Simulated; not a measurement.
## Short convergence ladders for the (110) slab of InAs (cut from a parent of space group no. 216; 8 atoms in the cell)

```
CELL_PARAMETERS angstrom
      6.04182     0.00000     0.00000
      0.00000     4.27221     0.00000
      0.00000     0.00000    20.40828
ATOMIC_POSITIONS crystal
  As 0.25000 0.25000 0.34300
  As 0.75000 0.75000 0.44767
  As 0.25000 0.25000 0.55233
  As 0.75000 0.75000 0.65700
  In 0.00000 0.25000 0.44767
  In 0.50000 0.75000 0.34300
  In 0.00000 0.25000 0.65700
  In 0.50000 0.75000 0.55233
```

Base method: LDA (PW92), default PAW files made with PBE (plane waves).

Base settings: basis.ecutwfc = 420 eV; kpoints.mp_grid.grid = 2 3 1; hamiltonian.xc = lda; hamiltonian.pseudopotentials = {kind: paw} (the program's default PAW files); scf.occupations.method = fermi_dirac; scf.occupations.width = 0.05 eV.

The count of work is k-points × plane waves × bands × iterations; it is no time. 

**The vacuum**

The mesh stays at the base's, so the ladder's end is converged at best in this setting alone.

Only quantities that move along the ladder and can be compared are tabulated; the gap is left out on so coarse a mesh.

```tsv
vacuum between outermost atoms (Å)	free energy less the last step's (meV/atom)	largest difference of a force vector from the last step's (eV/Å)	count of work / last
3.0	-121.67	1.628	0.30
4.0	-14.31	0.404	0.28
5.0	1.72	0.075	0.31
6.0	1.26	0.028	0.39
7.0	0.42	0.009	0.42
8.0	0.11	0.003	0.45
10.0	0.01	0.000	0.51
12.0	0.00	0.000	0.58
14.0	0.00	0.000	0.64
17.0	0.00	0.000	0.73
20.0	0.00	0.000	0.72
25.0	0.00	0.000	0.86
30.0	0.00	0.000	1.0
```

Smallest vacuum between outermost atoms (Å) that holds the forces within 0.02 eV/Å of the last step, with all finer ones: 7.0, at 0.42 of the last step's count of work; the step before is off by 0.028 eV/Å.

Smallest vacuum between outermost atoms (Å) that holds the free energy within 1 meV/atom of the last step, with all finer ones: 7.0, at 0.42 of the last step's count of work; the step before is off by 1.3 meV/atom.

**The k-point mesh**

Only quantities that move along the ladder and can be compared are tabulated.

```tsv
kpoints.mp_grid.grid	free energy less the last step's (meV/atom)	largest difference of a force vector from the last step's (eV/Å)	count of work / last
1 2 1	126.31	0.522	0.042
2 2 1	142.60	0.253	0.083
2 3 1	37.29	0.058	0.083
3 4 1	12.09	0.031	0.12
4 5 1	3.92	0.020	0.19
4 6 1	1.32	0.011	0.25
5 7 1	0.53	0.007	0.25
6 8 1	0.25	0.003	0.42
7 9 1	0.14	0.002	0.42
8 11 1	0.02	0.001	0.62
9 12 1	0.01	0.000	0.73
10 15 1	0.00	0.000	1.0
```

Coarsest kpoints.mp_grid.grid that holds the forces within 0.005 eV/Å of the last step, with all finer ones: 6 8 1, at 0.42 of the last step's count of work; the step before is off by 0.007 eV/Å.

Coarsest kpoints.mp_grid.grid that holds the free energy within 5 meV/atom of the last step, with all finer ones: 4 5 1, at 0.19 of the last step's count of work; the step before is off by 12 meV/atom.

**The plane-wave cutoff**

The mesh stays at the base's, so the ladder's end is converged at best in this setting alone.

Only quantities that move along the ladder and can be compared are tabulated; the gap is left out on so coarse a mesh.

| basis.ecutwfc | free energy less the last step's (meV/atom) | largest difference of a force vector from the last step's (eV/Å) | count of work / last |
|---|---|---|---|
| 210 eV | 4290.76 | 0.204 | 0.14 |
| 250 eV | 797.92 | 0.060 | 0.16 |
| 295 eV | 92.51 | 0.014 | 0.21 |
| 355 eV | 4.11 | 0.002 | 0.28 |
| 420 eV | 1.30 | 0.000 | 0.35 |
| 505 eV | 0.56 | 0.000 | 0.46 |
| 630 eV | 0.11 | 0.000 | 0.65 |
| 840 eV | 0.00 | 0.000 | 1.0 |

Coarsest basis.ecutwfc that holds the free energy within 2 meV/atom of the last step, with all finer ones: 420 eV, at 0.35 of the last step's count of work; the step before is off by 4.1 meV/atom.

Coarsest basis.ecutwfc that holds the forces within 0.01 eV/Å of the last step, with all finer ones: 355 eV, at 0.28 of the last step's count of work; the step before is off by 0.014 eV/Å.

On the base run: the starting cell has typed, rounded lattice constants, without a prior relaxation at this level. The slab is cut from that crystal, and its faces are unrelaxed. Its lattice was rescaled by up to half a per cent. Spin polarisation is off, though cut faces can carry moments; a gap of a slab can lie between surface states. In the base run, forces exceed 1 eV/Å.

Keys are those of the program.
